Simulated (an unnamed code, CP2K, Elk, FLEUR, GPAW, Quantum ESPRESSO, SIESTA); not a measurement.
**MgCd₂ (Cmcm, 6 atoms in the cell) computed with different codes at matched settings**

Self-consistent single point, at a second geometry (lattice scaled by 0.98). First geometry:

```xyz
6
Lattice="1.5938 -7.8688 0.0000 1.5938 7.8688 0.0000 0.0000 0.0000 5.1184" Properties=species:S:1:pos:R:3 pbc="T T T"
Mg     1.5938     3.4582     1.2796
Mg     1.5938    -3.4582     3.8388
Cd     1.5938    -1.8235     1.2796
Cd     1.5938     1.8235     3.8388
Cd     1.5938    -7.0204     1.2796
Cd     1.5938     7.0204     3.8388
```

Shared settings, as the unnamed code writes them: kpoints.mp_grid.grid = 5 5 3; scf.occupations.method = fermi_dirac; scf.occupations.width = 0.0037 Ry. Potentials and cutoffs stand in the table.

| code | model | ΔF from the first geometry (meV/atom) | pressure (GPa) | largest force (eV/Å) | cutoff |
|---|---|---|---|---|---|
| FLEUR | PBEsol, all-electron FLAPW (FLEUR), scalar-relativistic valence | 3.0 | – | – | Kmax 3.8 1/bohr |
| CP2K | PBEsol, GPW, DZVP-MOLOPT-SR-GTH basis, GTH-PBE potentials (GTH_POTENTIALS) | 4.1 | 4.07 | 0.785 | grid 1000 Ry |
| unnamed code | PBEsol, PAW files made with PBE | 2.9 | 2.07 | 0.020 | 30.9 Ry |
| SIESTA | GGA PBEsol, numerical atomic orbitals DZP, PseudoDojo PBEsol standard norm-conserving potentials (rewritten from UPF to PSML) | 10.5 | 3.41 | 0.379 | grid 350 Ry |
| Quantum ESPRESSO | PBEsol, GBRV 1.5 ultrasoft (PBESOL) pseudopotentials | 4.1 | 1.91 | 0.009 | 40 Ry |
| Elk | PBEsol, all-electron FP-LAPW, Elk's shipped species files, default APW+lo basis | -1.2 | – | – | default |
| GPAW | PBEsol, GPAW PAW datasets PBEsol (made by gpaw-setup) | 0.3 | 1.73 | 0.032 | 850 eV |

Size of the force on each atom (eV/Å): Sizes of forces hide their directions.

```json
[
 {"code": "CP2K", "Mg1": "0.785", "Mg2": "0.785", "Cd3": "0.050", "Cd4": "0.050", "Cd5": "0.010", "Cd6": "0.010"},
 {"code": "unnamed code", "Mg1": "0.005", "Mg2": "0.005", "Cd3": "0.020", "Cd4": "0.020", "Cd5": "0.007", "Cd6": "0.007"},
 {"code": "SIESTA", "Mg1": "0.009", "Mg2": "0.009", "Cd3": "0.379", "Cd4": "0.379", "Cd5": "0.173", "Cd6": "0.173"},
 {"code": "Quantum ESPRESSO", "Mg1": "0.009", "Mg2": "0.009", "Cd3": "0.004", "Cd4": "0.004", "Cd5": "0.003", "Cd6": "0.003"},
 {"code": "GPAW", "Mg1": "0.004", "Mg2": "0.004", "Cd3": "0.032", "Cd4": "0.032", "Cd5": "0.021", "Cd6": "0.021"}
]
```

A dash marks a value that a program does not give, or that is left out as unsure.

The spread over the programs that give each value: ΔF from the first geometry within 11.7 meV/atom; pressure within 2.34 GPa; largest force within 0.776 eV/Å. The spread in ΔF is larger than any ΔF in the table, and Elk's has the opposite sign, so these rows settle neither the size nor the sign of this small energy change. Basis, grid and potentials can each shift it by as much.

CP2K and SIESTA use small atom-centred bases, whose incompleteness enters pressures, forces and empty levels differently from a plane-wave cutoff. Both also integrate on a real-space grid, whose error depends on where the atoms sit between grid points. Their large forces (on Mg in CP2K, on Cd in SIESTA) and their high pressures may be artefacts of grid or basis, and are no sign of a real force on these atoms. FLEUR and Elk treat all electrons, but the usual bases taken here (sphere radii, linearisation, local orbitals, empty states) were not tested for convergence, so the values are no reference for the others. The unnamed code's pressure is given at a fixed set of plane waves, as the other plane-wave codes print theirs. In the pressure, CP2K (by 2.15) and SIESTA (by 1.50) lie more than 1 GPa from the median of the plane-wave programs. In the force vectors, CP2K (by 0.780) and SIESTA (by 0.359) lie more than 0.08 eV/Å from the median of the plane-wave programs.

The shared mesh is coarse (it stands for a supercell whose shortest vector is 15 Å), so the values are not converged in it.

The starting cell comes from a database of computed structures (which also holds hypothetical and non-ambient phases and stackings), without a prior relaxation at this level. For this run, on top of that: lattice scaled by 0.98.

Keys are those of the unnamed code.
